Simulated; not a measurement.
The parent structure is CdSe in the zinc blende structure (space group F-43m, No. 216; a = 6.082 Å).

Structures relaxed with plane-wave PAW DFT at the PBEsol level (unnamed code 420 eV), scalar-relativistic without spin-orbit coupling.

Base:

Simulated powder pattern, Cu Kα1, λ = 1.54056 Å (kinematic, ideal powder, no thermal factors, no anomalous dispersion; the 10 strongest lines at most, above 2 %, up to 2θ = 90°):

| 2θ (°) | I/Imax (%) | hkl |
|---|---|---|
| 25.34 | 100 | (111) |
| 29.35 | 3.2 | (200) |
| 41.98 | 74 | (220) |
| 49.68 | 46 | (311) |
| 60.88 | 12 | (400) |
| 67.02 | 18 | (331) |
| 76.70 | 24 | (422) |
| 82.31 | 14 | (511) |

Now apply this change: a fraction x = 0.75 of the Cd sites is given to Hg, ordered in a cell of 8 atoms (starting symmetry P-43m) and fully relaxed.

Starting cell:

```yaml
crystal:
  lattice:
    - [-6.12011, 0.00000, 0.00000]
    - [0.00000, -6.12011, 0.00000]
    - [0.00000, 0.00000, 6.12011]
  atoms:
    - { symbol: Se, position: [0.25000, 0.25000, 0.75000] }
    - { symbol: Se, position: [0.75000, 0.25000, 0.25000] }
    - { symbol: Se, position: [0.25000, 0.75000, 0.25000] }
    - { symbol: Se, position: [0.75000, 0.75000, 0.75000] }
    - { symbol: Hg, position: [0.00000, 0.00000, 0.00000] }
    - { symbol: Cd, position: [0.50000, 0.00000, 0.50000] }
    - { symbol: Hg, position: [0.00000, 0.50000, 0.50000] }
    - { symbol: Hg, position: [0.50000, 0.50000, 0.00000] }
```

After the change:

Simulated powder pattern, Cu Kα1, λ = 1.54056 Å (kinematic, ideal powder, no thermal factors, no anomalous dispersion; the 10 strongest lines at most, above 2 %, up to 2θ = 90°):

| 2θ (°) | d (Å) | I/Imax (%) | hkl |
|---|---|---|---|
| 25.18 | 3.534 | 100 | (111) |
| 29.15 | 3.061 | 13 | (200) |
| 41.70 | 2.164 | 69 | (220) |
| 49.34 | 1.846 | 49 | (311) |
| 51.69 | 1.767 | 3.8 | (222) |
| 60.45 | 1.530 | 12 | (400) |
| 66.53 | 1.404 | 20 | (331) |
| 68.50 | 1.369 | 5.0 | (420) |
| 76.12 | 1.249 | 24 | (422) |
| 81.67 | 1.178 | 16 | (511) |

The indices refer to each structure's own conventional cell; one index is shown for lines that coincide. The space group is now P-43m (No. 215).

These are small ordered cells, not random alloys; other orderings at the same x differ. No phonon test of stability was made. All final runs are without spin polarisation.
